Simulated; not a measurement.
**Response to strain in LaAl2Ag3**

Start from LaAl2Ag3 (space group Cmmm, No. 65; a = 5.447 Å, b = 9.663 Å, c = 4.470 Å; a cell from a computed database, its experimental status unchecked). Axes: x, y, z lie along a, b, c of the conventional cell.

Strains are applied to the cell and any free atomic positions relax; under biaxial strain the out-of-plane vector relaxes too; under stress the whole cell relaxes.

All numbers come from DFT with PBEsol, PAW potentials and a 420 eV plane-wave cutoff, no spin-orbit coupling.

Notes on the quantities. pressure: mean of the normal stresses, compression positive.

```tsv
change	pressure	volume per atom
base	0.0 GPa	19.60 Å³
biaxial strain +0.44 %, plane normal [001], relaxed out of plane	?	?
biaxial strain +0.54 %, plane normal [001], relaxed out of plane	-0.6 GPa	19.74 Å³
isotropic strain −2.71 %	9.5 GPa	18.05 Å³
isotropic strain +1.42 %	-3.6 GPa	20.45 Å³
uniaxial strain ε_zz = −2.81 %	3.2 GPa	19.05 Å³
uniaxial stress, 5 GPa compression along x	–	19.29 Å³
tensor shear ε_xz = −1.34 %	0.1 GPa	19.60 Å³
```

Task: What belongs in the blanks?

Result: 
- biaxial strain +0.44 %, plane normal [001], relaxed out of plane, pressure: -0.5 GPa
- biaxial strain +0.44 %, plane normal [001], relaxed out of plane, volume per atom: 19.72 Å³

Without a gap, meshes like the base's 10×10×11 leave anisotropic stresses uncertain by several tenths of a GPa, and small strain energies with them. Beyond what the load breaks, stability against distortions was not tested.
